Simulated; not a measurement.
Start from a 12-atom supercell of SnO2 in the rutile structure (space group P4_2/mnm, No. 136; a = 4.828 Å, c = 3.238 Å) at its relaxed geometry.

Level of theory: PBE (PAW, no spin-orbit coupling).

For the base:

| Item | Result |
|---|---|
| Pressure | 0.0 GPa |
| Mean distance from the defect site to its nearest host atoms | 2.09 Å |

Modification: a neutral Sb on a Sn site, atoms relaxed at fixed cell, starting from a slightly rattled geometry.

Task: What happens to the pressure?

Result: The pressure goes from zero to 5.6 GPa.

Task: What does the calculation give for the mean distance from the defect site to its nearest host atoms after the change?

Result: The mean distance from the defect site to its nearest host atoms hardly moves (2.09 Å against 2.08 Å).

Task: Estimate the effect on the largest displacement of a host atom from its site in the perfect cell.

Result: The largest displacement of a host atom from its site in the perfect cell comes out as 0.02 Å.

The magnetic state is the one reached from the starting moments; the real material's order can differ, and small cells can't hold many antiferromagnetic ones. In so small a cell the defect repeats every few ångströms: this is an ordered compound, not a dilute defect. A case with no gap was solved on a k-mesh chosen for an insulator, which is coarse for it. Starting moments died away, wholly or in part, for Sb on a Sn site; another magnetic solution may exist. The defect cell is spin-polarised and ends with 0.0 μB.
